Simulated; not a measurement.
Band-edge transport in semiconductors and insulators: TiO2 (Pbca) under several functionals (unnamed code without spin-orbit coupling). The PBE cell:

```xyz
24
Lattice="5.1696 0.0000 0.0000 0.0000 9.2585 0.0000 0.0000 0.0000 5.5042" Properties=species:S:1:pos:R:3 pbc="T T T"
Ti     0.7124     3.4350     2.2471
Ti     4.4573     5.8235     3.2571
Ti     1.8724     5.8235     4.9992
Ti     3.2972     3.4350     0.5050
Ti     3.2972     1.1942     3.2571
Ti     1.8724     8.0643     2.2471
Ti     4.4573     8.0643     0.5050
Ti     0.7124     1.1942     4.9992
O      2.3988     2.5018     2.1561
O      2.7708     6.7568     3.3481
O      0.1860     6.7568     4.9082
O      4.9836     2.5018     0.5960
O      4.9836     2.1275     3.3481
O      0.1860     7.1311     2.1561
O      2.7708     7.1311     0.5960
O      2.3988     2.1275     4.9082
O      4.2234     0.0944     4.6881
O      0.9463     9.1641     0.8160
O      3.5311     9.1641     1.9361
O      1.6386     0.0944     3.5681
O      1.6386     4.5348     0.8160
O      3.5311     4.7237     4.6881
O      0.9463     4.7237     3.5681
O      4.2234     4.5348     1.9361
```

| Functional | cell relaxed with | volume (Å³/atom) | band gap | electron conductivity mass | hole conductivity mass | Seebeck coefficient, n-type 1e19 cm⁻³ |
|---|---|---|---|---|---|---|
| PBE | PBE | 10.98 | 2.40 eV | 1.74 mₑ | 1.78 mₑ | -427 μV/K |
| PBEsol | PBEsol | 10.64 | 2.35 eV | 1.44 mₑ | 1.66 mₑ | -400 μV/K |

For the band gap, PBE gives 2.40 eV and PBEsol 2.35 eV: PBE lies 2 % above.

The PBE and PBEsol rows stand on cells whose volumes differ by 3.2 %, so the difference holds the effect of the cell as well as that of the functional.

Masses are for dilute carriers at 300 K, harmonic means over directions unless an axis is named. Seebeck coefficients are for the stated density at 300 K, with one relaxation time for all states and whether or not that doping can be reached. Spin-orbit coupling is left out.

TiO2 (Pbca) is not the form stable at room temperature and pressure; it is a metastable, high-pressure, high- or low-temperature or hypothetical form.
